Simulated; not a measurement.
System: cubic perovskite PbTiO3 (cubic high-temperature phase). Method: r²SCAN (plane waves, PAW).

Numerical settings: plane-wave cutoff 600 eV, 6×6×6 k mesh, no spin polarisation, scalar-relativistic PAW data made under PBE.

Computed at the level's own relaxed cell.

Task: Give the computed Voigt–Reuss–Hill bulk modulus, elastic constant C11, Poisson ratio, elastic constant C44 and elastic constant C12.

Result: 
- Voigt–Reuss–Hill bulk modulus = 193 GPa
- elastic constant C11 = 319 GPa
- Poisson ratio = 0.273
- elastic constant C44 = 109 GPa
- elastic constant C12 = 129 GPa

Note: the relaxation could not lower the start's symmetry, so the cell can be a saddle point above a distorted one.

Elastic constants are with the ions relaxed.

Spin–orbit coupling is not included; it can shift volumes and moduli of such heavy elements.

Static lattice: no zero-point or thermal effects.

The program is a first-principles code.
